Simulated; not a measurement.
**Worked example: self-consistent single point of CdS (P6_3mc, 4 atoms in the cell) in the unnamed code**

Computed with PBEsol, default PAW files made with PBE (plane waves; the unnamed code).

This input was run:

Unnamed-code input:
```yaml
crystal:
  lattice:
    - [2.076210, -3.596101, 0.000000]
    - [2.076210, 3.596101, 0.000000]
    - [0.000000, 0.000000, 6.740160]
  atoms:
    - { symbol: Cd, position_ang: [2.076210, -1.198700, 3.370080] }
    - { symbol: Cd, position_ang: [2.076210, 1.198700, 0.000000] }
    - { symbol: S, position_ang: [2.076210, -1.198700, 5.911120] }
    - { symbol: S, position_ang: [2.076210, 1.198700, 2.541040] }
basis:
  ecutwfc: 420.0
kpoints:
  mp_grid:
    grid: [7, 7, 4]
hamiltonian:
  xc: pbesol
  pseudopotentials:
    kind: paw
scf:
  occupations:
    method: fermi_dirac
    width: 0.02
output:
  forces: true
  eigenvalues: true
  stress: true
```

Log, with long lists cut:

```
WARN dft: RAYON_NUM_THREADS=1 ignored (pool sized by the plan → 1); use --threads N
Pseudopotentials: kind: paw
Pseudopotential: Cd, paw, valence charge 20
Pseudopotential: S, paw, valence charge 6
Crystal: 4 atoms, lattice volume = 100.648 Å³
Basis set: ecut = 420 eV, 1973 PW (Γ), exchange–correlation on 60×60×96 points (8 copies of the dense FFT grid, shifted against one another)
Bands: 32, of which v1, the nominal top of the filled ones, is band 26 counted from 1 (25 counted from 0)
Symmetry: 12 space group operations
Space group: P63mc (ITA 186), of the structure as read, at distance tolerance 4.7e-5 Å
k-points: 24 of 196 (time reversal used)
PAW frozen core: Cd, regenerated for the run's functional, and the local potential with it
PAW frozen core: S, regenerated for the run's functional, and the local potential with it
Initial density: superposition of atomic densities (neutral atoms: chi_scale 0, normalization atom), corrected by the library's trained network
Initial wavefunctions: pseudopotential atomic-orbital guess
Eigensolver: davidson
Functional: x = pbesol(κ = 0.804, μ = 0.12345679012345678), c = pbesol(β = 0.046)
SCF iter   1: F=—  HF=-18140.456465 eV  |F-HF|=—  |Δ(HF+E_count)|=         —  Δρ=5.19e-3  dr2=3.69e-2  ethr=1.77e-3  ⟨swp⟩=6.2  Hψ=3154  notcnv=0
all-band conjugate gradients solve this SCF's bands
preconditioner: auto → Resta (q_TF=auto, 2.444 Å⁻¹)
SCF iter   2: F=—  HF=-18140.447369 eV  |F-HF|=—  |Δ(HF+E_count)|=   9.10e-3  Δρ=1.97e-3  dr2=6.28e-3  ethr=7.10e-5  ⟨swp⟩=2.9  Hψ=1458  notcnv=0  defer=40
SCF iter   3: F=—  HF=-18140.445787 eV  |F-HF|=—  |Δ(HF+E_count)|=   1.58e-3  Δρ=4.68e-4  dr2=2.60e-4  ethr=1.21e-5  ⟨swp⟩=2.0  Hψ=1219  notcnv=0  defer=40
SCF iter   4: F=—  HF=-18140.445866 eV  |F-HF|=—  |Δ(HF+E_count)|=   7.97e-5  Δρ=2.03e-4  dr2=5.88e-5  ethr=5.00e-7  ⟨swp⟩=2.8  Hψ=1176  notcnv=0  defer=40
SCF iter   5: F=—  HF=-18140.445921 eV  |F-HF|=—  |Δ(HF+E_count)|=   5.48e-5  Δρ=5.12e-5  dr2=3.71e-6  ethr=1.13e-7  ⟨swp⟩=2.5  Hψ=1237  notcnv=0  defer=40
SCF iter   6: F=—  HF=-18140.445929 eV  |F-HF|=—  |Δ(HF+E_count)|=   7.84e-6  Δρ=1.39e-5  dr2=2.85e-7  ethr=7.14e-9  ⟨swp⟩=2.0  Hψ=1160  notcnv=0  defer=40
SCF iter   7: F=-18140.445930 eV  HF=-18140.445930 eV  |F-HF|=3.69e-8  |Δ(HF+E_count)|=   6.86e-7  Δρ=3.12e-6  dr2=1.42e-8  ethr=1.92e-10  ⟨swp⟩=8.2  Hψ=3419  notcnv=0
SCF 1 converged in 7 iterations: F = -18140.445930 eV  dr2 = 1.42e-8
SCF converged after 7 iterations
Free energy (F): -18140.445930 eV
Harris-Foulkes:  -18140.445930 eV  (|F-HF|=3.69e-8)
Internal energy: -18140.445930 eV  (E = F + TS)
E sigma→0 (E₀):  -18140.445930 eV
Fermi energy:    7.136791 eV
--- Per-component energies (eV) ---
  E_band       = -1026.229519
  E_kinetic    = 1221.796505
  E_local      = -8078.140739  (includes V_loc(G=0)·N_el)
  E_nonlocal   = 130.922161
  E_hartree    = 3702.225260
  E_xc         = -542.058905
  E_vxc        = -615.359979  (∫ρ·V_xc dr)
  E_paw        = -9196.588221  (= ΣΔE_a)
  E_vpaw       = -1089.898152  (= ΣTr[D̂ρ^β])
  E_aug_tail   = 0.000029  (compensation charges beyond the density's cutoff)
  E_ewald      = -5379.409837
  E_core_change = 0.807818  (= ΣΔE_core)
  E_smearing   = -0.000000  (= −TS)
  E_closure    = -0.000000  (closes the sum)
  Σ components = -18140.445930   (vs F -18140.445930, Δ=0.00e0)
--- Forces (eV/Å), atoms counted from 1 ---
  atom   1  Cd    -0.00000000     0.00000000    -0.00339801
  atom   2  Cd     0.00000000    -0.00000000    -0.00339801
  atom   3  S     -0.00000000     0.00000000     0.00341181
  atom   4  S      0.00000000    -0.00000000     0.00341181
  max |Σ_I F_I| component: 2.76e-5 eV/Å
--- Stress (GPa, compression-positive) ---
       -1.117534       0.000000      -0.000000
        0.000000      -1.117534       0.000000
       -0.000000       0.000000      -0.987079
  P = ⅓ Tr σ = -1.0740 GPa (-10.740 kbar)
  The stress holds the Pulay correction. Without it, at fixed plane waves, as pw.x and ABINIT print it: P = -1.0963 GPa
--- Band table (eV; the first three rows and the last of 24) ---
  k-point 0: bands = ["-94.5600", "-94.5599", "-55.6623", "-55.6622", "-55.6622", "-55.6621", "-55.6621", "-55.6617", "-5.6917", "-5.2568", "-1.0481", "-1.0424", "-1.0424", "-0.9600", "-0.9600", "-0.6334", "-0.6334", "-0.5422", "-0.5422", "-0.2058", [...]
  k-point 1: bands = ["-94.5600", "-94.5599", "-55.6622", "-55.6622", "-55.6622", "-55.6621", "-55.6621", "-55.6618", "-5.6266", "-5.3181", "-1.0337", "-1.0337", "-1.0038", "-0.9755", "-0.9755", "-0.6171", "-0.6171", "-0.5525", "-0.5525", "-0.4737", [...]
  k-point 2: bands = ["-94.5600", "-94.5600", "-55.6621", "-55.6621", "-55.6621", "-55.6621", "-55.6620", "-55.6620", "-5.4705", "-5.4705", "-1.0080", "-1.0080", "-1.0080", "-1.0080", "-0.8275", "-0.8275", "-0.5819", "-0.5819", "-0.5819", "-0.5819", [...]
  k-point 23: bands = ["-94.5599", "-94.5599", "-55.6625", "-55.6625", "-55.6624", "-55.6624", "-55.6619", "-55.6619", "-5.1680", "-5.1680", "-0.8733", "-0.8733", "-0.8427", "-0.8427", "-0.6563", "-0.6563", "-0.5920", "-0.5920", "-0.1020", [...]
```

The run converged in 7 iterations.

The starting cell has typed, rounded lattice constants, without a prior relaxation at this level. Its lattice was rescaled by up to half a per cent. The unnamed code's pressure includes its estimate of the finite-basis (Pulay) stress.
